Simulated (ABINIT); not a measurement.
# ABINIT run on AgGaSe2 (I-42d, 8 atoms in the cell): self-consistent single point

Method: PBE, PAW (JTH v2.0 PBE PAW) (plane waves; ABINIT 10.0.3).

This input was run:

```
# AgGaSe2, JTH v2.0 PBE PAW
pp_dirpath "./"
pseudos "Ga.GGA_PBE-JTH.xml, Ag.GGA_PBE-JTH.xml, Se.GGA_PBE-JTH.xml"
acell 3*1.0 Angstrom
rprim
        -2.9749340000    2.9749340000    5.4035520000
         2.9749340000   -2.9749340000    5.4035520000
         2.9749340000    2.9749340000   -5.4035520000
natom 8
ntypat 3
znucl 31 47 34
typat 1 1 2 2 3 3 3 3
xcart
        -0.0000000000    0.0000000000   10.2112333802
         5.6218104988    0.0000000000    5.1056166901
         0.0000000000    0.0000000000    0.0000000000
        -0.0000000000    5.6218104988    5.1056166901
         2.3611604095    2.8109052494   12.7640417252
         2.8109052494   -2.3611604095    7.6584250351
         3.2606500893    2.8109052494    2.5528083450
         2.8109052494    7.9829709083   -2.5528083450
ecut 20
pawecutdg 40
occopt 3
tsmear 0.00036749
nband 46
kptopt 1
ngkpt 3 3 3
nshiftk 1
shiftk 0 0 0
nstep 80
tolvrs 1.0e-12
prtwf 0
prtden 0
prtvol 1
```

Output (repeated stretches shortened):

```
 Symmetries : space group I-4 2 d (#122); Bravais tI (body-center tetrag.)

 -outvars: echo values of preprocessed input variables --------
            acell      1.8897261329E+00  1.8897261329E+00  1.8897261329E+00 Bohr
             ecut      2.00000000E+01 Hartree
              ixc     -101130
         kptrlatt        3    0    0      0    3    0      0    0    3
          kptrlen      3.37308631E+01
            natom           8
            nband          46
            ngfft          54      54      54
          ngfftdg          75      75      75
             nkpt           6
            nstep          80
             nsym           8
           ntypat           3
           occopt           3
        pawecutdg      4.00000000E+01 Hartree
            rprim     -2.9749340000E+00  2.9749340000E+00  5.4035520000E+00
                       2.9749340000E+00 -2.9749340000E+00  5.4035520000E+00
                       2.9749340000E+00  2.9749340000E+00 -5.4035520000E+00
          spgroup         122
           tolvrs      1.00000000E-12
           tsmear      3.67490000E-04 Hartree
            typat      1  1  2  2  3  3  3  3
           useylm           1
             xred      4.9999999836E-01  4.9999999727E-01 -1.0943990714E-09
                       2.4999999836E-01  7.4999999727E-01  4.9999999891E-01
                      -1.6381401235E-09 -2.7325391949E-09 -1.0943990714E-09
                       7.4999999836E-01  2.4999999727E-01  4.9999999891E-01
                       8.7499999836E-01  8.3499999635E-01  4.5999999799E-01
                       1.6499999928E-01  6.2499999727E-01  3.9999999825E-02
                       3.7499999836E-01  4.1499999819E-01  5.3999999982E-01
                       5.8499999744E-01  1.2499999727E-01  9.5999999799E-01
            znucl       31.00000   47.00000   34.00000

== DATASET  1 ==================================================================

 Real(R)+Recip(G) space primitive vectors, cartesian coordinates (Bohr,Bohr^-1):
 R(1)= -5.6218105  5.6218105 10.2112334  G(1)=  0.0000000  0.0889393  0.0489657
 R(2)=  5.6218105 -5.6218105 10.2112334  G(2)=  0.0889393  0.0000000  0.0489657
 R(3)=  5.6218105  5.6218105-10.2112334  G(3)=  0.0889393  0.0889393  0.0000000
 Unit cell volume ucvol=  1.2908941E+03 bohr^3
 Angles (23,13,12)=  1.28504934E+02  1.28504934E+02  7.58084708E+01 degrees

 Coarse grid specifications (used for wave-functions):

 getcut: wavevector=  0.0000  0.0000  0.0000  ngfft=  54  54  54
         ecut(hartree)=     20.000   => boxcut(ratio)=   2.07291

 Fine grid specifications (used for densities):

 getcut: wavevector=  0.0000  0.0000  0.0000  ngfft=  75  75  75
         ecut(hartree)=     40.000   => boxcut(ratio)=   2.00843

   1.82082490E+04                                ecore*ucvol(ha*bohr**3)

_setup2: Arith. and geom. avg. npw (full set) are    5506.852    5506.833

--- !BeginCycle
solver: {iscf: 17, nstep: 80, nline: 4, wfoptalg: 10, }
tolerances: {tolvrs: 1.00E-12, }
...

     iter   Etot(hartree)      deltaE(h)  residm     nres2
 ETOT  1  -272.86775918440    -2.729E+02 1.490E-01 1.150E+01
 ETOT  2  -273.03367566950    -1.659E-01 5.646E-03 1.882E+00
 ETOT  3  -273.02984751153     3.828E-03 6.291E-04 3.043E-01
 ETOT  4  -273.03005679966    -2.093E-04 4.057E-04 2.039E-02
 ETOT  5  -273.03012988094    -7.308E-05 8.865E-05 2.842E-03
 ETOT  6  -273.03016494185    -3.506E-05 7.976E-05 8.773E-04
   [... 6 lines left out ...]
 ETOT 13  -273.03017846561    -2.714E-10 1.520E-06 9.970E-10
 ETOT 14  -273.03017846563    -2.677E-11 1.241E-06 1.196E-10
 ETOT 15  -273.03017846566    -2.490E-11 6.970E-07 2.159E-11
 ETOT 16  -273.03017846566     1.137E-13 5.406E-07 3.990E-12
 ETOT 17  -273.03017846566     2.785E-12 3.198E-07 3.959E-13

 At SCF step   17       nres2   =  3.96E-13 < tolvrs=  1.00E-12 =>converged.

 Cartesian components of stress tensor (hartree/bohr^3)
  sigma(1 1)= -1.76140102E-04  sigma(3 2)=  0.00000000E+00
  sigma(2 2)= -1.76140102E-04  sigma(3 1)=  0.00000000E+00
  sigma(3 3)= -1.69375335E-04  sigma(2 1)=  0.00000000E+00

 ----iterations are completed or convergence reached----

 reduced coordinates (array xred) for    8 atoms
       0.499999998362      0.499999997267     -0.000000001094
       0.249999998362      0.749999997267      0.499999998906
      -0.000000001638     -0.000000002733     -0.000000001094
       0.749999998362      0.249999997267      0.499999998906
       0.874999998362      0.834999996349      0.459999997987
       0.164999999281      0.624999997267      0.039999999825
       0.374999998362      0.414999998186      0.539999999825
       0.584999997443      0.124999997267      0.959999997987
 cartesian forces (eV/Angstrom) at end:
    1     -0.00000000000000     0.00000000000000    -0.00000000000000
    2     -0.00000000000000     0.00000000000000     0.00000000000000
    3      0.00000000000000     0.00000000000000     0.00000000000000
    4      0.00000000000000     0.00000000000000     0.00000000000000
    5      0.72922288567351     0.00000000000000     0.00000000000000
    6     -0.00000000000000    -0.72922288567351    -0.00000000000000
    7     -0.72922288567351     0.00000000000000    -0.00000000000000
    8     -0.00000000000000     0.72922288567351     0.00000000000000
 frms,max,avg= 2.9770400E-01 7.2922289E-01   0.000E+00  0.000E+00  0.000E+00 e/A
 length scales=  1.889726132886  1.889726132886  1.889726132886 bohr
              =  1.000000000000  1.000000000000  1.000000000000 angstroms
 Fermi (or HOMO) energy (hartree) =   0.05815   Average Vxc (hartree)=  -0.34700
 Eigenvalues (hartree) for nkpt=   6  k points:
 kpt#   1, nband= 46, wtk=  0.03704, kpt=  0.0000  0.0000  0.0000 (reduced coord)
  -0.51000   -0.50997   -0.50997   -0.50349   -0.50290   -0.50290   -0.50081   -0.50047
  -0.50038   -0.49988   -0.46784   -0.40952   -0.40952   -0.40744   -0.23287   -0.14748
  -0.12037   -0.11764   -0.10934   -0.10934   -0.10024   -0.09406   -0.09406   -0.08698
  -0.07365   -0.07365   -0.07007   -0.06619   -0.04913   -0.04424   -0.02285   -0.02191
  -0.02191    0.03733    0.03733    0.04662    0.06988    0.13752    0.15954    0.21116
   0.21462    0.21462    0.23624    0.25050    0.25050    0.25127
      occupation numbers for kpt#   1
   2.00000    2.00000    2.00000    2.00000    2.00000    2.00000    2.00000    2.00000
   2.00000    2.00000    2.00000    2.00000    2.00000    2.00000    2.00000    2.00000
   2.00000    2.00000    2.00000    2.00000    2.00000    2.00000    2.00000    2.00000
   2.00000    2.00000    2.00000    2.00000    2.00000    2.00000    2.00000    2.00000
   2.00000    2.00000    2.00000    2.00000    0.00000    0.00000    0.00000    0.00000
   0.00000    0.00000    0.00000    0.00000    0.00000    0.00000
 prteigrs : prtvol=0 or 1, do not print more k-points.

--- !EnergyTerms
comment             : Components of total free energy in Hartree
kinetic             :  4.39442527006852E+01
hartree             :  8.39111722470317E+01
xc                  : -5.29460709608114E+01
Ewald energy        : -1.71995364259318E+02
psp_core            :  1.41051458091269E+01
local_psp           : -2.14065248216216E+02
spherical_terms     :  2.40159340517953E+01
internal            : -2.73030178627706E+02
'-kT*entropy'       :  1.12894363482698E-15
total_energy        : -2.73030178627706E+02
total_energy_eV     : -7.42952899600288E+03
...

-Cartesian components of stress tensor (GPa)         [Pressure=  5.1159E+00 GPa]
- sigma(1 1)= -5.18221985E+00  sigma(3 2)=  0.00000000E+00
- sigma(2 2)= -5.18221985E+00  sigma(3 1)=  0.00000000E+00
- sigma(3 3)= -4.98319357E+00  sigma(2 1)=  0.00000000E+00

 Calculation completed.
```

The run converged in 17 iterations.

The starting cell has typed, rounded lattice constants, without a prior relaxation at this level. Its lattice was rescaled by a random factor within 2.5 % of one. With a pressure of about 5 GPa the cell is away from its equilibrium volume at this level.

These are the values that this program gave, and no reference: the one-centre exchange-correlation terms come from a truncated expansion.

Cost on one core of a shared machine: roughly 3 min.
